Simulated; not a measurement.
# AlAs, thickness series

The parent structure is AlAs in the wurtzite structure (space group P6_3mc, No. 186; a model cell, its experimental status unchecked).

```
CELL_PARAMETERS angstrom
      4.04122     0.00000     0.00000
     -2.02061     3.49980     0.00000
      0.00000     0.00000     6.64341
ATOMIC_POSITIONS crystal
  Al 0.66667 0.33333 0.99985
  Al 0.33333 0.66667 0.49985
  As 0.66667 0.33333 0.62535
  As 0.33333 0.66667 0.12535
```

Cartesian axes are those of the cell as printed.

Free-standing slabs (4 atom(s) a layer) normal to the y axis with 15 Å of vacuum; in-plane cell held at bulk.

All numbers come from Kohn–Sham DFT with the PBE functional, run with PAW and 420 eV plane waves, scalar-relativistic without spin-orbit coupling, earlier PAW set.

Computed cases, in order: 1 layer; 2 layers; 3 layers; 4 layers.

**Question.** Between which two neighbouring cases does the gap turn between direct and indirect?

**Answer.** Between 1 layer (2.40 eV, direct at Γ) and 2 layers (1.63 eV, indirect, Γ → k = (-1/2, 0.200, 0) in the run's primitive reciprocal basis). The whole series: 1 layer: 2.40 eV, direct at Γ; 2 layers: 1.63 eV, indirect, Γ → k = (-1/2, 0.200, 0) in the run's primitive reciprocal basis; 3 layers: 1.57 eV, indirect, Γ → X–U (67 % along); 4 layers: 1.49 eV, indirect, Γ → X–U (67 % along).

No phonon test of stability was made. This is not the structure that AlAs has at room temperature and ambient pressure. Labels are those of the standard path for the cell's own space group.
